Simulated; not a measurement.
A structure of (SrVO3)4/(NaTaO3)4 cubic perovskite (001) superlattice on NaTaO3 (NaTaO3 held in this type, which need not be the stable form; untilted, as the cell's symmetry holds it, where a distortion can lie lower) off equilibrium:

```
CELL_PARAMETERS angstrom
      3.97704     0.00000     0.00000
      0.00000     3.97704     0.00000
      0.00000     0.00000    31.06891
ATOMIC_POSITIONS crystal
  Sr 0.00000 0.00000 0.00000
  O  0.50000 0.50000 0.00000
  V  0.50000 0.50000 0.06100
  O  0.50000 0.00000 0.06100
  O  0.00000 0.50000 0.06100
  Sr 0.00000 0.00000 0.12199
  O  0.50000 0.50000 0.12199
  V  0.50000 0.50000 0.18299
  O  0.50000 0.00000 0.18299
  O  0.00000 0.50000 0.18299
  Sr 0.00000 0.00000 0.24399
  O  0.50000 0.50000 0.24399
  V  0.50000 0.50000 0.30498
  O  0.50000 0.00000 0.30498
  O  0.00000 0.50000 0.30498
  Sr 0.00000 0.00000 0.36598
  O  0.50000 0.50000 0.36598
  V  0.50000 0.50000 0.42697
  O  0.50000 0.00000 0.42697
  O  0.00000 0.50000 0.42697
  Na 0.00000 0.00000 0.48947
  O  0.50000 0.50000 0.48947
  Ta 0.50000 0.50000 0.55348
  O  0.50000 0.00000 0.55348
  O  0.00000 0.50000 0.55348
  Na 0.00000 0.00000 0.61748
  O  0.50000 0.50000 0.61748
  Ta 0.50000 0.50000 0.68149
  O  0.50000 0.00000 0.68149
  O  0.00000 0.50000 0.68149
  Na 0.00000 0.00000 0.74549
  O  0.50000 0.50000 0.74549
  Ta 0.50000 0.50000 0.80949
  O  0.50000 0.00000 0.80949
  O  0.00000 0.50000 0.80949
  Na 0.00000 0.00000 0.87350
  O  0.50000 0.50000 0.87350
  Ta 0.50000 0.50000 0.93750
  O  0.50000 0.00000 0.93750
  O  0.00000 0.50000 0.93750
```

Level of theory: PBE (plane waves to 420 eV, PAW). No spin–orbit coupling; the runs are not spin-polarised. Its k-point mesh 9×9×2, Fermi–Dirac width 0.05 eV.

Problem. What forces act on the atoms (eV/Å, in the order given), and what is the pressure?

Solution. 
| atom | Fx | Fy | Fz |
|---|---|---|---|
| Sr1 | 0.000 | 0.000 | 0.938 |
| O2 | 0.000 | 0.000 | -0.520 |
| V3 | 0.000 | 0.000 | 1.700 |
| O4 | 0.000 | 0.000 | -0.417 |
| O5 | 0.000 | 0.000 | -0.417 |
| Sr6 | 0.000 | 0.000 | 0.118 |
| O7 | 0.000 | 0.000 | 0.019 |
| V8 | 0.000 | 0.000 | -0.096 |
| O9 | 0.000 | 0.000 | -0.014 |
| O10 | 0.000 | 0.000 | -0.014 |
| Sr11 | 0.000 | 0.000 | 0.037 |
| O12 | 0.000 | 0.000 | -0.115 |
| V13 | 0.000 | 0.000 | 0.293 |
| O14 | 0.000 | 0.000 | -0.087 |
| O15 | 0.000 | 0.000 | -0.087 |
| Sr16 | 0.000 | 0.000 | 0.583 |
| O17 | 0.000 | 0.000 | -0.211 |
| V18 | 0.000 | 0.000 | 1.745 |
| O19 | 0.000 | 0.000 | -0.481 |
| O20 | 0.000 | 0.000 | -0.481 |
| Na21 | 0.000 | 0.000 | -0.118 |
| O22 | 0.000 | 0.000 | -0.730 |
| Ta23 | 0.000 | 0.000 | -1.006 |
| O24 | 0.000 | 0.000 | 0.166 |
| O25 | 0.000 | 0.000 | 0.166 |
| Na26 | 0.000 | 0.000 | -0.118 |
| O27 | 0.000 | 0.000 | 0.660 |
| Ta28 | 0.000 | 0.000 | -0.906 |
| O29 | 0.000 | 0.000 | 0.169 |
| O30 | 0.000 | 0.000 | 0.169 |
| Na31 | 0.000 | 0.000 | -0.130 |
| O32 | 0.000 | 0.000 | 0.688 |
| Ta33 | 0.000 | 0.000 | -0.982 |
| O34 | 0.000 | 0.000 | 0.195 |
| O35 | 0.000 | 0.000 | 0.195 |
| Na36 | 0.000 | 0.000 | -0.329 |
| O37 | 0.000 | 0.000 | 0.579 |
| Ta38 | 0.000 | 0.000 | -1.899 |
| O39 | 0.000 | 0.000 | 0.368 |
| O40 | 0.000 | 0.000 | 0.368 |

Pressure: -2.91 GPa.
